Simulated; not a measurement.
Step 1 of the relaxation of B on the Pt site in fcc Pt, charge 0: positions (Å) and forces (eV/Å). Level of theory: PBE, PAW (plane waves to 420 eV). 6×6×6 shifted k-points, no spin polarisation. The relaxation began from host sites. No random moves were made, so the site's symmetry is held.

```
32
Lattice="7.9400 0.0000 0.0000 0.0000 7.9400 0.0000 0.0000 0.0000 7.9400" Properties=species:S:1:pos:R:3:forces:R:3 pbc="T T T"
B      0.0000     0.0000     0.0000    0.0000    0.0000    0.0000
Pt     0.0000     1.9850     1.9850    0.0000   -0.5752   -0.5752
Pt     1.9850     0.0000     1.9850   -0.5752    0.0000   -0.5752
Pt     1.9850     1.9850     0.0000   -0.5752   -0.5752    0.0000
Pt     0.0000     0.0000     3.9700    0.0000    0.0000    0.0000
Pt     0.0000     1.9850     5.9550    0.0000   -0.5752    0.5752
Pt     1.9850     0.0000     5.9550   -0.5752    0.0000    0.5752
Pt     1.9850     1.9850     3.9700   -0.0440   -0.0440    0.0000
Pt     0.0000     3.9700     0.0000    0.0000    0.0000    0.0000
Pt     0.0000     5.9550     1.9850    0.0000    0.5752   -0.5752
Pt     1.9850     3.9700     1.9850   -0.0440    0.0000   -0.0440
Pt     1.9850     5.9550     0.0000   -0.5752    0.5752    0.0000
Pt     0.0000     3.9700     3.9700    0.0000    0.0000    0.0000
Pt     0.0000     5.9550     5.9550    0.0000    0.5752    0.5752
Pt     1.9850     3.9700     5.9550   -0.0440    0.0000    0.0440
Pt     1.9850     5.9550     3.9700   -0.0440    0.0440    0.0000
Pt     3.9700     0.0000     0.0000    0.0000    0.0000    0.0000
Pt     3.9700     1.9850     1.9850    0.0000   -0.0440   -0.0440
Pt     5.9550     0.0000     1.9850    0.5752    0.0000   -0.5752
Pt     5.9550     1.9850     0.0000    0.5752   -0.5752    0.0000
Pt     3.9700     0.0000     3.9700    0.0000    0.0000    0.0000
Pt     3.9700     1.9850     5.9550    0.0000   -0.0440    0.0440
Pt     5.9550     0.0000     5.9550    0.5752    0.0000    0.5752
Pt     5.9550     1.9850     3.9700    0.0440   -0.0440    0.0000
Pt     3.9700     3.9700     0.0000    0.0000    0.0000    0.0000
Pt     3.9700     5.9550     1.9850    0.0000    0.0440   -0.0440
Pt     5.9550     3.9700     1.9850    0.0440    0.0000   -0.0440
Pt     5.9550     5.9550     0.0000    0.5752    0.5752    0.0000
Pt     3.9700     3.9700     3.9700    0.0000    0.0000    0.0000
Pt     3.9700     5.9550     5.9550    0.0000    0.0440    0.0440
Pt     5.9550     3.9700     5.9550    0.0440    0.0000    0.0440
Pt     5.9550     5.9550     3.9700    0.0440    0.0440    0.0000
```

The cell's energy here lies 0.38 eV above the relaxed end, reached after 4 steps.
